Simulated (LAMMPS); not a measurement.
Segregation of Au to boundaries in Pt (fcc) at 0 K.

Model: classical force field (static), pair style eam, the elements' _u3.eam files (universal-3 set of Foiles, Baskes and Daw) (LAMMPS).

```json
[
 {"boundary": "Σ11 symmetric tilt [1-10] (332)", "strongest binding": "-0.15 eV", "binding sites": "27 %", "boundary energy": "0.748 J/m²"},
 {"boundary": "Σ17 symmetric tilt [001] (410)", "strongest binding": "-0.23 eV", "binding sites": "33 %", "boundary energy": "0.937 J/m²"},
 {"boundary": "Σ17 symmetric tilt [1-10] (223)", "strongest binding": "-0.08 eV", "binding sites": "13 %", "boundary energy": "0.605 J/m²"},
 {"boundary": "Σ21 symmetric tilt [111] (4-51)", "strongest binding": "-0.19 eV", "binding sites": "27 %", "boundary energy": "0.788 J/m²"},
 {"boundary": "Σ27 symmetric tilt [1-10] (552)", "strongest binding": "-0.10 eV", "binding sites": "47 %", "boundary energy": "0.886 J/m²"},
 {"boundary": "Σ37 symmetric tilt [001] (610)", "strongest binding": "-0.31 eV", "binding sites": "20 %", "boundary energy": "0.871 J/m²"},
 {"boundary": "Σ39 symmetric tilt [111] (5-72)", "strongest binding": "-0.21 eV", "binding sites": "33 %", "boundary energy": "0.906 J/m²"},
 {"boundary": "Σ51 symmetric tilt [1-10] (772)", "strongest binding": "-0.13 eV", "binding sites": "27 %", "boundary energy": "0.685 J/m²"},
 {"boundary": "Σ65 symmetric tilt [001] (810)", "strongest binding": "-0.32 eV", "binding sites": "30 %", "boundary energy": "0.774 J/m²"},
 {"boundary": "Σ89 symmetric tilt [001] (850)", "strongest binding": "-0.18 eV", "binding sites": "37 %", "boundary energy": "0.865 J/m²"}
]
```

Caution (rows Σ17 symmetric tilt [001] (410); Σ51 symmetric tilt [1-10] (772)): the lowest energy was reached by under three starts, so a lower structure may have been missed.
